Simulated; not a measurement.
## Response to strain in BeBr2

Consider BeBr$_{2}$ (space group Ibam, No. 72; a = 5.873 Å, b = 10.800 Å, c = 5.515 Å; made of chains). Axes: x, y, z lie along a, b, c of the conventional cell.

Strains are applied to the cell and any free atomic positions relax; under stress the whole cell relaxes.

Levels (PAW): PBEsol (420 eV, spin-orbit coupling left out); r2SCAN (500 eV, spin-orbit coupling left out); HSE06 (420 eV, no spin-orbit coupling).

Band gaps by level, all at the geometries relaxed with PBEsol:

```tsv
case	PBEsol	r2SCAN	HSE06
base	5.17 eV	5.99 eV	6.54 eV
isotropic strain −1.69 %	5.20 eV	6.06 eV	6.61 eV
uniaxial stress, 1 GPa compression along x	5.13 eV	6.00 eV	6.53 eV
```

Single points use the geometry relaxed with PBEsol. HSE06 was sampled on its mesh, a few special points and the semilocal edge points, so its gap is an upper bound. Beyond what the load breaks, stability against distortions was not tested. No dispersion term is included in the PBEsol runs.
